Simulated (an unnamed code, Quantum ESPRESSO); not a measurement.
CoP (P1, 8 atoms in the cell) computed with different codes at matched settings

Self-consistent single point.

```yaml
crystal:
  lattice:
    - [5.02575, 0.00000, 0.00000]
    - [0.00000, 3.24874, 0.00000]
    - [0.00000, 0.00000, 5.50263]
  atoms:
    - { symbol: Co, position: [0.49839, 0.24659, 0.70201] }
    - { symbol: Co, position: [0.50389, 0.75400, 0.29939] }
    - { symbol: Co, position: [0.00013, 0.75534, 0.19799] }
    - { symbol: Co, position: [0.99726, 0.25939, 0.80859] }
    - { symbol: P, position: [0.69092, 0.24333, 0.08332] }
    - { symbol: P, position: [0.30747, 0.74795, 0.91660] }
    - { symbol: P, position: [0.81203, 0.74301, 0.57574] }
    - { symbol: P, position: [0.18990, 0.25039, 0.41635] }
```

Shared settings, as the unnamed code writes them: kpoints.mp_grid.grid = 2 3 2; scf.occupations.method = fermi_dirac; scf.occupations.width = 0.1 eV. Potentials and cutoffs stand in the table.

```
code                                                             model  pressure (GPa)  largest force (eV/Å)   cutoff
----------------  ----------------------------------------------------  --------------  --------------------  -------
unnamed                            LDA (PW92), PAW files made with PBE           -7.64                 0.719  default
Quantum ESPRESSO  LDA (PZ), PSlibrary ultrasoft (LDA) pseudopotentials           -7.04                 0.735    55 Ry
```

Size of the force on each atom (eV/Å): Sizes of forces hide their directions.

```
code                Co1    Co2    Co3    Co4     P5     P6     P7     P8
----------------  -----  -----  -----  -----  -----  -----  -----  -----
unnamed           0.432  0.438  0.231  0.515  0.340  0.132  0.719  0.369
Quantum ESPRESSO  0.455  0.469  0.236  0.529  0.352  0.125  0.735  0.370
```

On the unnamed code's run: spin polarisation is off, so a magnetic state, if there is one, cannot be reached.

The spread over the programs that give each value: pressure within 0.60 GPa; largest force within 0.016 eV/Å.

The unnamed code's pressure is given at a fixed set of plane waves, as the other plane-wave codes print theirs; with its correction for the finite basis it is -7.55 GPa. The same LDA comes in different parametrisations, which differ slightly.

On the base mesh (4 5 3) the same programs gave: the unnamed code pressure -7.67 GPa; Quantum ESPRESSO pressure -7.06 GPa.

The starting cell comes from a database of computed structures (which also holds hypothetical and non-ambient phases and stackings), without a prior relaxation at this level. Its atoms were displaced at random from the sites of space group no. 62.

Left out of this page: CP2K (on another mesh).

Keys are those of the unnamed code.
